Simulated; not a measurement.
**Band gap of antifluorite Li2Se at several levels of theory**

No measured gap is given here.

```csv
level (code),value (eV),cell (Å³/atom)
LDA+SOC,2.68 (indirect),18.02
BLYP,3.23 (indirect),18.02
PBE+SOC,2.85 (indirect),18.02
rVV10,2.88,18.10
r²SCAN+SOC,3.36 (indirect),18.02
HSE06+SOC,3.68 (indirect),18.02
Hartree–Fock,9.54 (indirect),18.02
G0W0@PBEsol+SOC,4.46,18.02
```

Computed values are for a static lattice. Spin–orbit coupling is included only where a level's name says +SOC; with heavier elements it mostly lowers gaps and can invert bands. The G0W0 gap is extrapolated to the complete basis, with its spin–orbit shift taken from PBEsol. rVV10: the gap is read on the k mesh or supercell of the run alone and can be too large. Values are at the measured cell; rVV10 at the level's own equilibrium cell. Cutoffs and k meshes differ between the levels. The program's density-functional and Hartree–Fock values are scalar-relativistic unless marked +SOC, with PAW data made under PBE.

The program is a first-principles code.
